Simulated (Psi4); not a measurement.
Psi4 1.11, BP86/def2-svp: Hf(OH)2(NH2)(Cp) ([NH2][Hf+]([OH])[OH].c1cc[cH-]c1), 18 atoms. The geometry is a generated start, not checked to be a minimum at this level.

task: energy
method: bp86
basis: def2-svp
memory: 3 GB
maxiter: 100
keys of the molecule block: symmetry c1
scf_type: df (default)
guess: auto, which took SAD (default)
scf_initial_accelerator: adiis (default)
e_convergence: 1e-06 (default)
d_convergence: 1e-06 (default)
dft_radial_points: 75 (default)
dft_spherical_points: 302 (default)
effective core potentials: those of the basis set, past Kr
basis functions: 189
grid points: 379237

```xyz
18

Hf    -0.0059     0.7403    -0.0259
O      1.0122     1.6369    -1.3303
H      0.9932     2.5947    -1.2349
O      0.6954     1.6671     1.4583
H      1.6522     1.7717     1.3961
N     -1.7683     1.6788    -0.1991
H     -1.7822     2.4125    -0.9164
H     -1.9853     2.1611     0.6799
C      0.6681    -1.3669     1.0845
C      1.3018    -1.3538    -0.1792
C      0.2975    -1.4086    -1.1725
C     -0.9581    -1.4471    -0.5241
C     -0.7288    -1.4163     0.8735
H      1.1645    -1.4743     2.0399
H      2.3654    -1.4484    -0.3553
H      0.4673    -1.5465    -2.2312
H     -1.9117    -1.6276    -1.0014
H     -1.4771    -1.5735     1.6382
```

Charge 0 and multiplicity 1 are set for this test and not shown to be the ground state.

One run each on 2 threads. Values of diis_max_vecs tried: 3, 6, 10 (default), 20.

Problem. Which value of diis_max_vecs needs the fewest SCF iterations, and what happens away from it?

Solution. Fewest SCF iterations, within one of each other: 10 (default) with 11, 20 with 11. The count rises to 24 at 3. All converge to one solution.

```csv
diis_max_vecs,SCF iterations,end
3,24,same solution
6,13,same solution
10 (default),11,same solution
20,11,same solution
```
